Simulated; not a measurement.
Consider the following.

```
CELL_PARAMETERS angstrom
      3.92857     0.00000     0.00000
      0.00000     3.92857     0.00000
      0.00000     0.00000     4.11702
ATOMIC_POSITIONS crystal
  Nb 0.50000 0.50000 0.45407
  K  0.00000 0.00000 0.93738
  O  0.50000 0.50000 0.90289
  O  0.50000 0.00000 0.40583
  O  0.00000 0.50000 0.40583
```

No spin polarisation.

Method: PBEsol/PAW, spin-orbit coupling left out. k-mesh 8×8×8 (Γ-centred); smearing 0.05 eV (Fermi–Dirac).

Estimate the pressure (mean of the normal stresses, compression positive).

2.56 GPa.

Estimate the band gap.

1.62 eV.

The cells carry an imposed strain or load. No phonon test of stability was made. The cell was made from KNbO3 (space group P4mm, No. 99) by this change: biaxial strain −1.03 %, plane normal [001], relaxed out of plane. This is not the structure that KNbO3 has at room temperature and ambient pressure.
